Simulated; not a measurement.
Starting structure for NH3 on the (0001) surface of wurtzite GaN (2x2 N adatom at H3; a constructed slab, bottom: 3 H on 4 bottom sites), one in a cell of 36 Å², started at the site 'hollow N-N-N over Ga at depth 1.8 Å'.

Host crystal: wurtzite GaN, with a band gap (PBE, scalar-relativistic without spin-orbit coupling).

```yaml
crystal:
  lattice:
    - [6.43695, 0.00000, 0.00000]
    - [-3.21848, 5.57456, 0.00000]
    - [0.00000, 0.00000, 32.50000]
  atoms:
    - { symbol: N, position: [0.33363, 0.16637, 0.33318] }
    - { symbol: N, position: [0.83274, 0.16638, 0.33321] }
    - { symbol: N, position: [0.33362, 0.66726, 0.33321] }
    - { symbol: N, position: [0.83335, 0.66665, 0.33094] }
    - { symbol: Ga, position: [0.16669, 0.33331, 0.35248] }
    - { symbol: Ga, position: [0.67403, 0.34816, 0.35132] }
    - { symbol: Ga, position: [0.15184, 0.82597, 0.35132] }
    - { symbol: Ga, position: [0.67410, 0.82590, 0.35124] }
    - { symbol: N, position: [0.16667, 0.33333, 0.41225] }
    - { symbol: N, position: [0.66667, 0.33333, 0.41225] }
    - { symbol: N, position: [0.16667, 0.83333, 0.41225] }
    - { symbol: N, position: [0.66667, 0.83333, 0.41225] }
    - { symbol: Ga, position: [0.33333, 0.16667, 0.43213] }
    - { symbol: Ga, position: [0.83333, 0.16667, 0.43213] }
    - { symbol: Ga, position: [0.33333, 0.66667, 0.43213] }
    - { symbol: Ga, position: [0.83333, 0.66667, 0.43213] }
    - { symbol: N, position: [0.33312, 0.16688, 0.49233] }
    - { symbol: N, position: [0.83456, 0.16848, 0.49280] }
    - { symbol: N, position: [0.33152, 0.66544, 0.49280] }
    - { symbol: N, position: [0.83413, 0.66587, 0.49286] }
    - { symbol: Ga, position: [0.16833, 0.33167, 0.51330] }
    - { symbol: Ga, position: [0.66339, 0.33175, 0.51312] }
    - { symbol: Ga, position: [0.16825, 0.83661, 0.51312] }
    - { symbol: Ga, position: [0.66669, 0.83331, 0.51197] }
    - { symbol: N, position: [0.16996, 0.33004, 0.57403] }
    - { symbol: N, position: [0.65995, 0.32997, 0.57393] }
    - { symbol: N, position: [0.17003, 0.84005, 0.57393] }
    - { symbol: N, position: [0.66659, 0.83341, 0.57190] }
    - { symbol: Ga, position: [0.33334, 0.16666, 0.59999] }
    - { symbol: Ga, position: [0.83436, 0.16897, 0.59168] }
    - { symbol: Ga, position: [0.33103, 0.66564, 0.59168] }
    - { symbol: Ga, position: [0.83445, 0.66555, 0.59162] }
    - { symbol: N, position: [0.33330, 0.16670, 0.66634] }
    - { symbol: N, position: [0.83112, 0.16239, 0.65147] }
    - { symbol: N, position: [0.33761, 0.66888, 0.65147] }
    - { symbol: N, position: [0.83120, 0.66880, 0.65142] }
    - { symbol: Ga, position: [0.14780, 0.35220, 0.67976] }
    - { symbol: Ga, position: [0.70424, 0.35218, 0.67976] }
    - { symbol: Ga, position: [0.14782, 0.79576, 0.67976] }
    - { symbol: Ga, position: [0.66668, 0.83332, 0.66007] }
    - { symbol: H, position: [0.33200, 0.16800, 0.30162] }
    - { symbol: H, position: [0.83602, 0.16807, 0.30164] }
    - { symbol: H, position: [0.33193, 0.66398, 0.30164] }
    - { symbol: N, position: [0.99993, 0.50007, 0.71480] }
    - { symbol: N, position: [0.66660, 0.83340, 0.73388] }
    - { symbol: H, position: [0.81263, 0.83340, 0.74557] }
    - { symbol: H, position: [0.66660, 0.97943, 0.74557] }
    - { symbol: H, position: [0.52057, 0.68737, 0.74557] }
```

The numbers are results of PBE (plane waves to 420 eV, PAW), not measurements.

Model: 48-atom slab, 13.4 Å thick at the start with caps and adatoms under the adsorbate (thin: gaps and levels are the slab's own), 4x4x1 mesh, Fermi-Dirac 0.01 eV, dipole correction, 23 atoms held, the rest relaxed; no symmetry held; no spin, no spin-orbit, no U, no dispersion correction. Held atoms (counted from 1): 1, 2, 3, 4, 5, 6, 7, 8, 9, 10, 11, 12, 13, 14, 15, 16, 17, 18, 19, 20, 41, 42, 43.

**Question.** Which atoms move most when this structure relaxes, how far, and what energy is gained?

**Answer.** the energy falls by 0.40 eV. At the end it is bonded to Ga. In PBE it is, or lies within 0.03 eV of, the lowest of the starts that converged. Moves over a fifth of the largest (Å, atoms counted from 1):

| atom | Δx | Δy | Δz |
|---|---|---|---|
| H46 | -0.10 | -0.48 | -0.04 |
| H47 | 0.46 | 0.15 | -0.04 |
| H48 | -0.36 | 0.33 | -0.04 |
| Ga40 | 0.00 | 0.00 | 0.25 |

Path of the relaxation:

| step | E − E_final (eV) |
|---|---|
| 1 | 0.404 |
| 2 | 0.144 |
| 3 | 0.051 |
| 5 | 0.006 |
| 6 | 0.001 |
| 7 | 0.000 |
